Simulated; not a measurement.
V_Ga in metastable zinc-blende GaN: one set of geometries, relaxed with PBE, evaluated (PAW, plane waves to 420 eV, 500 eV under r2SCAN) with PBE, r2SCAN.

Cell and caveats: 64-site cell; 2×2×2 shifted k-points; start: the Ga site; not converged in cell size.

```tsv
quantity	PBE	r2SCAN
host gap (eV)	1.54	…
ε(+1/0) above the VBM (eV)	not bound	…
neutral formation energy against alpha gallium (eV)	6.97	…
largest moment on one atom at charge 0 (μB)	0.45	…
```

Question: Given the lower rungs, what does r2SCAN give?

Answer: 
- host gap (eV), r2SCAN: 1.94
- ε(+1/0) above the VBM (eV), r2SCAN: 0.19
- neutral formation energy against alpha gallium (eV), r2SCAN: 7.28
- largest moment on one atom at charge 0 (μB), r2SCAN: 0.50

"Not bound" means that the carrier spreads over host band states in this cell; a shallow level, bound over tens of ångströms, can't be resolved here.

PBE loses the bound state where r2SCAN keeps it: ε(+1/0) above the VBM (eV).

The program is a first-principles code.
